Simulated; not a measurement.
## Response to strain in InAs

Take InAs in the zinc blende structure (space group F-43m, No. 216; a = 6.186 Å) as the base. Axes: x, y, z lie along the cube axes.

Strains are applied to the cell and any free atomic positions relax.

Calculations: unnamed code, PBE, PAW, cutoff 420 eV, spin-orbit coupling left out.

Notes on the quantities. energy relative to the base: free energy F; pressure: mean of the normal stresses, compression positive.

| case | volume per atom | energy relative to the base | pressure |
|---|---|---|---|
| base | 29.59 Å³ | 0 meV/atom | 0.0 GPa |
| uniaxial strain ε_zz = −1.50 % | 29.15 Å³ | +1.5 meV/atom | 0.8 GPa |
| uniaxial strain ε_zz = −1.00 % | 29.30 Å³ | … | … |
| uniaxial strain ε_zz = −0.50 % | 29.45 Å³ | +0.2 meV/atom | 0.3 GPa |
| uniaxial strain ε_zz = +0.50 % | 29.74 Å³ | +0.2 meV/atom | -0.2 GPa |
| uniaxial strain ε_zz = +1.00 % | 29.89 Å³ | +0.6 meV/atom | -0.5 GPa |
| uniaxial strain ε_zz = +1.50 % | 30.04 Å³ | +1.4 meV/atom | -0.7 GPa |
| uniaxial strain ε_zz = +2.00 % | 30.19 Å³ | +2.5 meV/atom | -0.9 GPa |
| uniaxial strain ε_zz = +2.50 % | 30.33 Å³ | +3.9 meV/atom | -1.1 GPa |
| uniaxial strain ε_zz = +3.00 % | 30.48 Å³ | +5.7 meV/atom | -1.3 GPa |

### Question
Some entries are withheld; estimate them.

### Answer

- uniaxial strain ε_zz = −1.00 %, energy relative to the base: +0.7 meV/atom
- uniaxial strain ε_zz = −1.00 %, pressure: 0.5 GPa

The mesh was chosen for an insulator and is coarse for the gapless case. No phonon test of stability was made. The final runs are not spin-polarised.
